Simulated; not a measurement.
Input:

```
CELL_PARAMETERS angstrom
      3.85165     0.00000     0.00000
     -1.92582     3.33562     0.00000
      0.00000     0.00000     6.36415
ATOMIC_POSITIONS crystal
  Si 0.33333 0.66667 0.06291
  Si 0.66667 0.33333 0.93709
  Si 0.66667 0.33333 0.56291
  Si 0.33333 0.66667 0.43709
```

Method: PBE, rigid bands (plane waves, PAW, scalar-relativistic). Condition of this run: functional PBE, cell relaxed with it. Geometry: cell and atoms relaxed with PBE.

Question: What conductivity effective mass do dilute holes have at 300 K?

Answer: 0.37 (x), 0.37 (y), 0.61 (z) mₑ.

Question: Predict the electron conductivity mass (n e² τ/σ) at 300 K, by direction if it differs.

Answer: 0.21 (x), 0.21 (y), 1.17 (z) mₑ.

Question: And the band gap?

Answer: 0.45 eV at this level; semilocal functionals usually fall short of the measured gap.

Rigid bands, one relaxation time for all states, no polarons. Spin-orbit coupling is left out; where it splits the top of the valence band it changes the hole mass and lowers the gap by about a third of the splitting.

Si (P6_3/mmc) is not the form stable at room temperature and pressure; it is a metastable, high-pressure, high- or low-temperature or hypothetical form.
